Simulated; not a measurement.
Start of a relaxation of rock-salt NbN (0 0 1) on antifluorite Mg2Si (0 0 1) (film strained to the substrate, started from cuts of the bulks and a machine-learned relaxation; slabs Mg10Si6 and N12Nb12, which can lie off the formulas), prepared with a machine-learned potential:

```yaml
crystal:
  lattice:
    - [4.49948, 0.00000, 0.01764]
    - [0.00000, 4.49948, -0.01502]
    - [-1.37318, -0.85595, 30.45185]
  atoms:
    - { symbol: Mg, position: [0.53253, 0.97432, 0.08379] }
    - { symbol: Mg, position: [0.03043, 0.47825, 0.08382] }
    - { symbol: Mg, position: [0.59562, 0.04307, 0.29475] }
    - { symbol: Mg, position: [0.09671, 0.54426, 0.29466] }
    - { symbol: Mg, position: [0.06551, 0.50825, 0.18933] }
    - { symbol: Mg, position: [0.56455, 0.01171, 0.18926] }
    - { symbol: Mg, position: [0.61766, 0.08350, 0.50484] }
    - { symbol: Mg, position: [0.12979, 0.58217, 0.50333] }
    - { symbol: Mg, position: [0.11952, 0.56502, 0.39936] }
    - { symbol: Mg, position: [0.62665, 0.06458, 0.39981] }
    - { symbol: Si, position: [0.04963, 0.99358, 0.13893] }
    - { symbol: Si, position: [0.51737, 0.46341, 0.03911] }
    - { symbol: Si, position: [0.11034, 0.05403, 0.34701] }
    - { symbol: Si, position: [0.58160, 0.52635, 0.24296] }
    - { symbol: Si, position: [0.12862, 0.09106, 0.55170] }
    - { symbol: Si, position: [0.62513, 0.57468, 0.45149] }
    - { symbol: N, position: [0.13968, 0.61385, 0.67569] }
    - { symbol: N, position: [0.67619, 0.11357, 0.67551] }
    - { symbol: N, position: [0.63690, 0.59938, 0.60441] }
    - { symbol: N, position: [0.11640, 0.10079, 0.61318] }
    - { symbol: N, position: [0.17322, 0.65150, 0.81932] }
    - { symbol: N, position: [0.71081, 0.14590, 0.81989] }
    - { symbol: N, position: [0.70581, 0.62474, 0.74911] }
    - { symbol: N, position: [0.15458, 0.12983, 0.75273] }
    - { symbol: N, position: [0.21501, 0.70340, 0.96072] }
    - { symbol: N, position: [0.75636, 0.16641, 0.96100] }
    - { symbol: N, position: [0.71012, 0.64613, 0.89565] }
    - { symbol: N, position: [0.22191, 0.18403, 0.89678] }
    - { symbol: Nb, position: [0.63486, 0.61324, 0.67302] }
    - { symbol: Nb, position: [0.18491, 0.11501, 0.68294] }
    - { symbol: Nb, position: [0.13614, 0.59935, 0.60342] }
    - { symbol: Nb, position: [0.61793, 0.09919, 0.60473] }
    - { symbol: Nb, position: [0.66973, 0.64653, 0.82298] }
    - { symbol: Nb, position: [0.21612, 0.15305, 0.82462] }
    - { symbol: Nb, position: [0.21401, 0.62842, 0.74786] }
    - { symbol: Nb, position: [0.65329, 0.12456, 0.74812] }
    - { symbol: Nb, position: [0.73080, 0.68169, 0.96645] }
    - { symbol: Nb, position: [0.25905, 0.20046, 0.96761] }
    - { symbol: Nb, position: [0.21283, 0.68376, 0.89218] }
    - { symbol: Nb, position: [0.71652, 0.14440, 0.89239] }
```

The numbers are results of PBE (plane waves to 420 eV, PAW), not measurements. Scalar-relativistic, without spin–orbit coupling; the runs are not spin-polarised. Its k-point mesh 6×6×1, Fermi–Dirac width 0.05 eV.

Held fixed: cell quantities a, b, gamma; free forces relaxed under 0.04 eV/Å.

Task: What does it relax into, and how much energy is released?

Result: The energy falls by 0.832 eV, and the end has space group P1.

```yaml
crystal:
  lattice:
    - [4.49941, 0.00006, 0.03001]
    - [0.00009, 4.49939, -0.03178]
    - [-1.28998, -0.96895, 30.59411]
  atoms:
    - { symbol: Mg, position: [0.52017, 0.97406, 0.08442] }
    - { symbol: Mg, position: [0.02399, 0.47464, 0.08474] }
    - { symbol: Mg, position: [0.56997, 0.03093, 0.29345] }
    - { symbol: Mg, position: [0.07014, 0.53092, 0.29344] }
    - { symbol: Mg, position: [0.04492, 0.50332, 0.18943] }
    - { symbol: Mg, position: [0.54552, 0.00335, 0.18938] }
    - { symbol: Mg, position: [0.62188, 0.08565, 0.50124] }
    - { symbol: Mg, position: [0.11828, 0.58240, 0.50107] }
    - { symbol: Mg, position: [0.09402, 0.55855, 0.39754] }
    - { symbol: Mg, position: [0.59449, 0.05836, 0.39748] }
    - { symbol: Si, position: [0.03290, 0.98986, 0.13851] }
    - { symbol: Si, position: [0.51288, 0.46148, 0.03826] }
    - { symbol: Si, position: [0.08247, 0.04497, 0.34642] }
    - { symbol: Si, position: [0.55757, 0.51735, 0.24241] }
    - { symbol: Si, position: [0.13270, 0.09631, 0.55049] }
    - { symbol: Si, position: [0.60598, 0.57273, 0.45053] }
    - { symbol: N, position: [0.16283, 0.59540, 0.68005] }
    - { symbol: N, position: [0.70520, 0.12970, 0.67905] }
    - { symbol: N, position: [0.66161, 0.59340, 0.60473] }
    - { symbol: N, position: [0.12636, 0.12454, 0.61035] }
    - { symbol: N, position: [0.18677, 0.63475, 0.82268] }
    - { symbol: N, position: [0.72455, 0.16220, 0.81987] }
    - { symbol: N, position: [0.70834, 0.62162, 0.74996] }
    - { symbol: N, position: [0.17125, 0.15125, 0.75055] }
    - { symbol: N, position: [0.20853, 0.70954, 0.96480] }
    - { symbol: N, position: [0.75439, 0.16724, 0.96281] }
    - { symbol: N, position: [0.74694, 0.64784, 0.89344] }
    - { symbol: N, position: [0.20193, 0.18511, 0.89273] }
    - { symbol: Nb, position: [0.65992, 0.63147, 0.67653] }
    - { symbol: Nb, position: [0.20807, 0.09078, 0.68023] }
    - { symbol: Nb, position: [0.17224, 0.62650, 0.60941] }
    - { symbol: Nb, position: [0.62659, 0.08592, 0.60952] }
    - { symbol: Nb, position: [0.67983, 0.66503, 0.82187] }
    - { symbol: Nb, position: [0.23074, 0.13189, 0.82167] }
    - { symbol: Nb, position: [0.20981, 0.65809, 0.75220] }
    - { symbol: Nb, position: [0.66534, 0.11425, 0.74924] }
    - { symbol: Nb, position: [0.71409, 0.69075, 0.96382] }
    - { symbol: Nb, position: [0.25469, 0.19419, 0.96311] }
    - { symbol: Nb, position: [0.24555, 0.69067, 0.89493] }
    - { symbol: Nb, position: [0.70137, 0.14043, 0.89212] }
```
